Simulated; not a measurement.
Start from GeSe in the GeS type structure (space group Pnma, No. 62; a = 10.9665 Å, b = 3.7980 Å, c = 4.5463 Å; layered, stacked along the Cartesian x axis).

Computed with plane-wave PAW DFT at the r2SCAN+rVV10 level (unnamed code 500 eV), no SOC.

Before the change:

- Band gap = 1.03 eV
- Valence-band top at Γ = 0.00, -0.94, -0.98 eV
- Shortest interatomic distance = 4.834 bohr

Modification: a free-standing slab of 3 layers (12 atoms, 4 a layer) is cut normal to the stacking axis, with 15 Å of vacuum and the in-plane cell relaxed.

Predict the new excess energy per area of both faces.

The excess energy per area of both faces (slab less bulk energy over the cell's area: twice a surface energy) amounts to 0.50 J/m².

What happens to the band gap?

The band gap goes up by 0.276 eV, from 1.03 eV to 1.30 eV.

What does the calculation give for the gap character after the change?

The gap character is indirect, Γ → Γ–X (71 % along).

What happens to the valence-band top at Γ?

The valence-band top at Γ (three highest levels, from the VBM) goes from 0.00, -0.94, -0.98 eV to 0.00, -0.32, -0.71 eV.

How does this affect the shortest interatomic distance?

The shortest interatomic distance decreases by 0.058 bohr, from 4.834 bohr to 4.776 bohr.

The excess energy carries the mismatch between the slab's and the bulk's meshes. Whether these cells are dynamically stable was not tested. Labels are those of the standard path for the cell's own space group.
